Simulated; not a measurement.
Bond-angle distributions (per cent of the angles at each element, bins of 10°) of a relaxed model of amorphous Zr$_{40}$O$_{80}$ at 5.53 g/cm³. These are PBE, scalar-relativistic without spin-orbit coupling (plane waves to 420 eV, PAW) values and carry that method's errors.

Preparation: random packing, a CHGNet melt and quench, and a DFT relaxation. O atoms were pushed apart under 1.9 Å during the dynamics, to hinder bonds among them. The hot cell started wider than the set density and was brought back towards it in steps. It is the lowest in DFT energy of 4 quenches. It is a model cell: composition and starting density were chosen by hand, and all elements were melted together. No dispersion term was used. Its density started from a set value of 5.53 and ended at 5.53 g/cm³. The simulated quench (nominally 120 K/ps over its main leg) is rapid and tends to freeze in more defects than a deposited or slowly cooled glass has. A cell of this size samples the disorder only roughly. The volume was held where the preparation left it and the shape relaxed, at a PBE pressure of -3.9 GPa (tension). Stress components on the final sampling reach 3.9 GPa.

Neighbours within Zr-Zr 3.41 Å, Zr-O 2.88 Å, O-O 1.58 Å count as bonded. Two cations that share two anions don't count as bonded, nor two that share one unless they lie closer than Zr-Zr 3.32 Å.

| angle (°) | at Zr | at O |
|---|---|---|
| 50-60 | 0 | 0 |
| 60-70 | 9 | 0 |
| 70-80 | 28 | 0 |
| 80-90 | 13 | 5 |
| 90-100 | 8 | 21 |
| 100-110 | 6 | 27 |
| 110-120 | 6 | 16 |
| 120-130 | 6 | 14 |
| 130-140 | 10 | 9 |
| 140-150 | 8 | 5 |
| 150-160 | 5 | 1 |
| 160-170 | 1 | 1 |
| 170-180 | 1 | 0 |

They go with these counts of neighbours within the cut-offs, cation contacts included: Zr mean 7.0, most often 7; O mean 3.5, most often 3.
